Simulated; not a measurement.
The starting structures come from a database of crystals and need not be the phases stable at ambient conditions.

Crystal: Si (P6_3/mmc, not sure to be the ambient phase, 4 atoms a cell, 20.1 Å³ an atom); both levels run on this one cell.

Complex bands along the normal of (001) by the program (plane waves, PAW, no spin-orbit coupling). r2SCAN gives a gap of 0.60 eV and a slowest mid-gap decay of 0.114 1/Å.

Problem. What does PBE give on the same cell, and what does that do to the current through 2 nm?

Solution. Gap 0.42 eV, κ = 0.104 1/Å. The mid-gap transmission through 2 nm changes by exp(2 × 20 × (0.114 − 0.104)) = a factor of 1.5 against r2SCAN.

The program is a first-principles code.
